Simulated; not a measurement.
## MgTe (model structure, started from the beta GaS type, P6₃/mmc, No. 194, 8 atoms in the cell)

Calculation: PBEsol (plane waves, PAW).

Run with plane-wave cutoff 500 eV, 12×12×4 k mesh (along the axes of the cell as run), Fermi–Dirac smearing 0.05 eV, scalar-relativistic PAW data made under PBE.

Cell (relaxed at this level):

MgTe is modelled in the hexagonal space group P6₃/mmc (No. 194), Pearson symbol hP8. Lattice parameters: a = 4.614 Å, b = 4.614 Å, c = 16.112 Å, α = 90.00°, β = 90.00°, γ = 120.00°. Mg on 4f sees 4 Te at 2.788–2.884 Å (tetrahedral). Te on 4f sees 4 Mg at 2.788–2.884 Å. (Neighbours: up to the widest gap in distance over summed covalent radii, below 1.35, at either atom; cation-cation and far metal-metal contacts left out.)

| Property | Result |
|---|---|
| band gap | 2.51 eV (on the SCF k mesh) |

Note: the relaxation could raise the start's symmetry but not lower it, so the cell can be a saddle point; the cell has widely spaced layers and the level no dispersion term, so their spacing and the moduli can rest on weak binding.

Spin–orbit coupling is not included; with these elements it can move the gap by several tenths of an eV or more.

It cost roughly 12 core-minutes of CPU time.

A model structure was made by putting elements into a prototype or built by hand; it is no filed structure, need not be a known phase, and can be a saddle point held by its symmetry.
